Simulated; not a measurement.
A periodic model of amorphous Si₂₀B₁₀N₃₀: The frame is taken from the quench, at a set temperature of 300 K (mean kinetic temperature of the stretch 377 K), run with the CHGNet potential and a short-range wall. N atoms were pushed apart under 1.9 Å during the dynamics, to hinder bonds among them. The volume is set by the preparation, not predicted. It is a model cell: composition and starting density were chosen by hand, and all elements were melted together. Formal charges leave 20 electrons over. Levels lie close to the Fermi energy in this frame, and no moments were tried. The stretch lasted under a few ps.

```
BN3Si2
1.0
    9.10240     0.00000     0.00000
    0.00000     9.10240     0.00000
    0.00000     0.00000     9.10240
Si B N
20 10 30
Direct
  0.84056   0.95004   0.96854
  0.91085   0.71019   0.41409
  0.79866   0.16211   0.38214
  0.10045   0.51147   0.95462
  0.39419   0.65370   0.02690
  0.35889   0.42228   0.16667
  0.49171   0.11501   0.92669
  0.12839   0.16545   0.31415
  0.04652   0.75875   0.73945
  0.54077   0.90425   0.11681
  0.84224   0.40365   0.17520
  0.61464   0.52400   0.96460
  0.87062   0.49545   0.68775
  0.17204   0.17552   0.04362
  0.50691   0.40477   0.79640
  0.92700   0.65896   0.06534
  0.71273   0.76939   0.79087
  0.70491   0.85008   0.44278
  0.26318   0.03567   0.58557
  0.27585   0.89984   0.85465
  0.59830   0.22868   0.15887
  0.47056   0.70662   0.32806
  0.56553   0.28023   0.53193
  0.91465   0.41565   0.38000
  0.75445   0.19656   0.78474
  0.99073   0.92445   0.13780
  0.00440   0.94859   0.47257
  0.47822   0.80725   0.61075
  0.47790   0.53774   0.50098
  0.94481   0.24770   0.87057
  0.70563   0.57456   0.79509
  0.74658   0.23211   0.21657
  0.85499   0.99102   0.41092
  0.03544   0.30943   0.98156
  0.39905   0.60590   0.22935
  0.34813   0.89046   0.66884
  0.58557   0.22619   0.81332
  0.76899   0.54640   0.08684
  0.53685   0.36536   0.10608
  0.52955   0.09362   0.12090
  0.89393   0.82023   0.84370
  0.37511   0.83343   0.02336
  0.66592   0.19210   0.51403
  0.03130   0.55785   0.75894
  0.28060   0.49993   0.99104
  0.49425   0.40522   0.58056
  0.98089   0.79074   0.21243
  0.66862   0.87288   0.96530
  0.29363   0.10250   0.91186
  0.00772   0.80427   0.54570
  0.97723   0.26330   0.38576
  0.86151   0.31439   0.75532
  0.09227   0.04938   0.15977
  0.57140   0.84399   0.29080
  0.62831   0.83976   0.63524
  0.14633   0.03077   0.44955
  0.44677   0.68616   0.49428
  0.89682   0.52522   0.48905
  0.25144   0.27168   0.19910
  0.84458   0.11012   0.88090
```

Calculation: PBE, scalar-relativistic without spin-orbit coupling (plane waves to 420 eV, PAW). Sampling: the zone centre alone; Fermi-Dirac width 0.02 eV; no spin polarisation. One k-point is coarse where levels lie close to the Fermi energy, as here: forces can move by some tenths of an eV/Å on a denser mesh.

What static pressure (without the ions' kinetic part) does the frame have on this sampling and cutoff?

-14.2 kbar

Give the forces on the atoms.


```csv
atom,Fx,Fy,Fz
Si1,1.57,0.20,1.15
Si2,-0.33,-0.98,-0.63
Si3,1.46,2.14,0.72
Si4,-2.41,-1.31,-1.38
Si5,1.39,-2.43,0.68
Si6,1.40,0.07,-1.36
Si7,-1.77,-0.15,1.07
Si8,-1.09,0.62,-0.32
Si9,-0.04,0.00,0.27
Si10,0.18,1.06,-2.28
Si11,0.86,-1.25,2.04
Si12,0.63,0.75,3.55
Si13,-0.50,-1.14,0.95
Si14,0.21,0.68,-0.37
Si15,-2.16,-1.95,-2.24
Si16,1.02,0.56,1.27
Si17,0.05,0.06,1.63
Si18,1.06,0.35,-0.60
Si19,1.96,3.17,1.79
Si20,0.08,0.90,0.85
B21,0.48,0.63,-0.57
B22,0.07,0.39,0.51
B23,-3.12,3.56,0.89
B24,1.22,-0.93,-0.93
B25,-2.13,1.79,1.36
B26,0.19,2.23,-0.50
B27,-0.29,0.39,-0.53
B28,-2.56,-0.60,-0.11
B29,-0.05,-1.12,1.18
B30,-1.56,-1.17,0.10
N31,1.84,1.28,-2.67
N32,-0.02,1.07,-1.16
N33,0.31,-2.06,1.35
N34,1.68,0.78,-0.28
N35,-0.21,0.30,-0.80
N36,2.26,-2.30,0.46
N37,2.66,-0.49,-1.09
N38,-0.71,1.22,-1.28
N39,-1.72,0.73,0.37
N40,-0.53,-1.04,-1.55
N41,0.66,-1.73,-2.48
N42,-0.40,1.56,-0.64
N43,4.23,-3.74,-2.21
N44,2.18,1.86,1.44
N45,0.54,0.73,1.16
N46,-0.73,2.12,-0.55
N47,-1.50,-4.47,1.07
N48,-1.53,-0.94,0.44
N49,-0.34,-0.75,-0.39
N50,0.63,0.18,1.36
N51,-0.86,0.17,0.89
N52,-0.47,1.36,-2.12
N53,-0.75,-0.12,0.34
N54,-1.11,-2.53,2.08
N55,1.13,0.49,-1.13
N56,-3.07,-1.58,-1.72
N57,0.41,-0.03,-0.71
N58,-0.47,0.56,0.82
N59,-1.03,-0.60,1.34
N60,1.09,1.44,-0.53
```
(forces in eV/Å)
